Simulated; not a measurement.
## Pb(Se,Te): Pb4SeTe3

A 16-atom cell of Pb(Se,Te) started in the rock salt structure, site fractions Se 0.250, Te 0.750, short-range order -0.11 among the nearest mixed sites of the first mixed sublattice (0 is random, a negative value favours unlike neighbours), space group P1 at the end.

The mixing enthalpy is taken against the end members in the rock salt type, relaxed in the same cell and mesh.

Se sits off the centre of its Pb octahedron. The Pb–Se row counts only the three shorter contacts of each Se; the three longer ones lie just past the bond limit, so the average there is not that of all six neighbours.

Values marked by level come from PBE (plane waves to 420 eV, PAW); PBE with spin-orbit coupling (plane waves to 420 eV, PAW). Geometries and values that name no level are of the first. Values not marked SOC have no spin–orbit coupling. Its k-point mesh 4×4×4, Fermi–Dirac width 0.01 eV.

```
Quantity                                                                                           Value
----------------------------------------------------------  --------------------------------------------
volume per atom                                                                                 34.29 Å³
Pb–Te bonds (within 1.22 times the sum of covalent radii)   3.275 Å on average, from 3.190 to 3.458 (36)
Pb–Se bonds (within 1.22 times the sum of covalent radii)    3.049 Å on average, from 3.029 to 3.062 (6)
mixing enthalpy per site of the mixed sublattice                                                  21 meV
departure of the mean lattice parameter from Vegard's line                                        +0.2 %
PBE gap over the mesh and listed points off it                                                   0.65 eV
PBE+SOC gap over the mesh and listed points off it                                               0.16 eV
```

```xyz
16
Lattice="-0.0256 6.5047 6.5156 6.4828 -0.0024 6.4924 6.4810 6.4797 -0.0006" Properties=species:S:1:pos:R:3 pbc="T T T"
Pb     0.1473    -0.0018     0.0001
Pb     3.2511     3.1018    -0.0002
Pb     3.2386     0.0065     3.0823
Pb     6.4807     3.2448     3.2252
Pb    -0.0156     3.2600     3.0939
Pb     3.2264     6.4984     3.2370
Pb     3.3754     3.2494     6.5041
Pb     6.4798     6.3521     6.5038
Te     3.2034     3.2776     3.2988
Te     6.4463     6.5198     3.2984
Se     6.4316     3.2914     6.5577
Te     9.6892     6.5149     6.5398
Se     3.1776     6.5452     6.5693
Te     6.4351     9.7684     6.5513
Te     6.4320     6.5286     9.8027
Te     9.6749     9.7711     9.8024
```
